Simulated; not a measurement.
## CsPbCl3, response to strain

The reference is CsPbCl3 in the cubic perovskite structure (space group Pm-3m, No. 221; a = 5.521 Å). Axes: x, y, z lie along the cube axes.

Strains are applied to the cell and any free atomic positions relax; under biaxial strain the out-of-plane vector relaxes too.

The values are results of LDA (plane waves to 420 eV, PAW, no spin-orbit coupling), not measurements.

Candidates:
(a) biaxial strain −0.60 %, plane normal [001], relaxed out of plane
(b) biaxial strain −1.20 %, plane normal [001], relaxed out of plane
(c) biaxial strain −3.00 %, plane normal [001], relaxed out of plane
(d) biaxial strain −1.80 %, plane normal [001], relaxed out of plane

### Question
Order them by out-of-plane strain, lowest first.

### Answer
(a) biaxial strain −0.60 %, plane normal [001], relaxed out of plane (+0.15 %), (b) biaxial strain −1.20 %, plane normal [001], relaxed out of plane (+0.31 %), (d) biaxial strain −1.80 %, plane normal [001], relaxed out of plane (+0.47 %), (c) biaxial strain −3.00 %, plane normal [001], relaxed out of plane (+0.80 %)

Stability against distortions was not tested. Many cubic perovskites are stable only at high temperature; tilts and polar distortions were not tested. This is not the structure that CsPbCl3 has at room temperature and ambient pressure.

The program is a first-principles code.
